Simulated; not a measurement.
## TiAs (P6₃/mmc, No. 194)

Method: PBE0 (plane waves, PAW).

Settings: plane-wave cutoff 460 eV, 9×9×2 k mesh (along the axes of the cell as run), Fermi–Dirac smearing 0.05 eV, no spin polarisation, scalar-relativistic PAW data made under PBE.

Cell (relaxed at this level):

```yaml
crystal:
  lattice:
    - [3.61081, 0.00000, 0.00000]
    - [-1.80541, 3.12706, 0.00000]
    - [0.00000, 0.00000, 11.95142]
  atoms:
    - { symbol: Ti, position: [0.66667, 0.33333, 0.61643] }
    - { symbol: Ti, position: [0.33333, 0.66667, 0.38357] }
    - { symbol: Ti, position: [0.33333, 0.66667, 0.11643] }
    - { symbol: Ti, position: [0.66667, 0.33333, 0.88357] }
    - { symbol: As, position: [0.00000, 0.00000, 0.50000] }
    - { symbol: As, position: [0.00000, 0.00000, 0.00000] }
    - { symbol: As, position: [0.66667, 0.33333, 0.25000] }
    - { symbol: As, position: [0.33333, 0.66667, 0.75000] }
```

```json
{
  "lattice_constant_a": "3.611 Å",
  "lattice_parameter_c": "11.951 Å"
}
```

Note: the run has no spin polarisation, so it can have missed a magnetic state.

The computed numbers hold no vibrational or temperature effects.
